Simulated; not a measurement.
O on the (100) surface of silicon (p(2x2) alternately buckled dimers; a constructed slab, bottom: monofluoride dimers), one in a cell of 60 Å², energies for each. Energies are against ½ O2(g), without zero-point or thermal terms; each row is named by its start (#2, #3: further inequivalent places of a kind).

The numbers are results of PBE (plane waves to 420 eV, PAW), not measurements.

Set-up: 37 atoms, 11.1 Å thick at the start with caps and adatoms under the adsorbate (thin: gaps and levels are the slab's own); mesh 3x3x1; 0.01 eV smearing; dipole correction on; 16 atoms held, the rest relaxed; each run with such symmetry as its start has; spin-polarised, no spin-orbit, no U, no dispersion correction.

A negative adsorption energy means that the adsorbate is more stable on the surface than in its reference. Starts that drift may end in the same place. Heights count from the host atoms within 0.3 Å of the top one.

```
starting site                                                                                     E_ads (eV)  height (Å)  nearest host atom (Å)  bonded to  change of the vacuum step (eV)  lateral drift (Å)  moment (μB)
------------------------------------------------------------------------------------------------  ----------  ----------  ---------------------  ---------  ------------------------------  -----------------  -----------
top Si                                                                                                 -2.31        1.50                Si 1.56         Si                            1.46                0.3          0.0
top Si #2                                                                                              -2.32        1.48                Si 1.56         Si                            1.45                0.3          0.0
top Si #3 (the adsorbate broke or entered a bond of the host)                                          -3.26        0.19                Si 1.62       2 Si                            0.10                0.9          0.0
over Si at depth 1.5 Å (the adsorbate rearranged the host)                                             -3.20       -0.16                Si 1.66       2 Si                            0.19                0.7          0.0
over Si at depth 1.5 Å #2 (the adsorbate rearranged the host)                                          -3.21       -0.19                Si 1.66       2 Si                            0.20                0.7          0.0
hollow Si-Si-Si-Si over Si at depth 3.0 Å (the adsorbate broke or entered a bond of the host)          -2.27        0.83                Si 1.75       2 Si                            0.16                0.9          0.0
hollow Si-Si-Si-Si over Si at depth 3.0 Å #2 (the adsorbate broke or entered a bond of the host)       -2.27        0.65                Si 1.75       2 Si                            0.17                1.0          0.0
bridge Si-Si (span 3.9 Å) (the adsorbate broke or entered a bond of the host)                          -3.40       -0.27                Si 1.64       2 Si                            0.07                1.2          0.0
bridge Si-Si (span 2.2 Å)                                                                              -3.15        0.60                Si 1.72       2 Si                            0.13                0.3          0.0
```
